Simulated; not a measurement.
The parent structure is Cu$_{3}$N (space group Pm-3m, No. 221; a = 3.765 Å). Axes: x, y, z lie along the cube axes.

Level of theory: DFT with PBEsol, PAW potentials and a 420 eV plane-wave cutoff, no spin-orbit coupling.

Before the change:

- Pressure = 0.0 GPa
- Band gap = zero
- Shortest interatomic distance = 1.882 Å

Perturbation: a pure shear with ε_xy = ε_yx = 0.0100; the atoms relax in the strained cell.

Task: What happens to the energy relative to the base, pressure, band gap and shortest interatomic distance?

Result: The energy goes up by 0.3 meV/atom; the pressure (mean of the normal stresses, compression positive) is still 0.0 GPa; the band gap remains zero; the shortest interatomic distance is still 1.882 Å.

No phonon test of stability was made. All final runs are without spin polarisation. Gaps under 0.05 eV, about the width of the smearing, are given as zero. A zero or small gap of Cu3N can be the functional's error rather than a property of the material.
